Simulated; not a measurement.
We look at the energy of one form of MoTe over another. The value is E(A) − E(B), in meV per atom.

A: MoTe (CsCl type, Pm-3m), 2 atoms in the cell; this is a structure built by hand that this text hasn't matched to a measured one; metallic (partly filled levels) with PBE; spin state with PBE: run without spin, k-point mesh 10×10×10 on the run's own vectors.
```
CELL_PARAMETERS angstrom
      3.33704     0.00000     0.00000
      0.00000     3.33704     0.00000
      0.00000     0.00000     3.33704
ATOMIC_POSITIONS crystal
  Mo 0.00000 0.00000 0.00000
  Te 0.50000 0.50000 0.50000
```

B: MoTe (rock salt, Fm-3m), 2 atoms in the cell; this is a structure built by hand that this text hasn't matched to a measured one; metallic (partly filled levels) with PBE; spin state with PBE: run without spin, k-point mesh 10×10×10 on the run's own vectors.
```
MoTe
1.0
    0.00000     2.78502     2.78502
    2.78502     0.00000     2.78502
    2.78502     2.78502     0.00000
Mo Te
1 1
Direct
  0.00000   0.00000   0.00000
  0.50000   0.50000   0.50000
```

All numbers come from an electronic-structure code, plane waves with PAW, the program's default PAW set, cutoff 500 eV. The structures are at rest with PBE; other levels are single points on them. Neutral cells; Fermi-Dirac smearing of at most 0.05 eV in the solids, energies taken to zero width. The lattices are those relaxed with PBE, so at other levels the solids can be strained. A dispersion term (D3(BJ), or D4 for r2SCAN) was computed beside these levels and is taken off wherever the name lacks it. Static lattices, no vibrational contributions. Spin-orbit coupling is left out. No Hubbard U is applied. No phonons were computed, so the higher form may be unstable once its symmetry is let go.

**Question.** Give the value at the level r2SCAN.

**Answer.** -511 meV/atom for A less B, so MoTe (CsCl type, Pm-3m) (A) lies lower.
